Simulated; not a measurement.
The reference is CdTe in the rock salt structure (space group Fm-3m, No. 225; a = 6.024 Å; a model cell; relaxed with 0.1 eV smearing). Axes: x, y, z lie along the cube axes.

Level of theory: Kohn–Sham DFT with the PBE-D3(BJ) functional, run with PAW and 420 eV plane waves, spin-orbit coupling left out.

Before the change:

- Shortest interatomic distance = 3.012 Å

The change: uniaxial stress, 5 GPa compression along x; all other stress components relax to zero.

Q: How does this affect the shortest interatomic distance?

A: The shortest interatomic distance falls by 0.127 Å, from 3.012 Å to 2.885 Å.

Q: How does this affect the strain response?

A: The strain response (xx, yy, zz) amounts to (−4.23, +1.03, +1.03) %.

Stability under load was not tested beyond the relaxation. The base started in Pnma and relaxed to Fm-3m at this level. All final runs are without spin polarisation. This is not the structure that CdTe has at room temperature and ambient pressure.
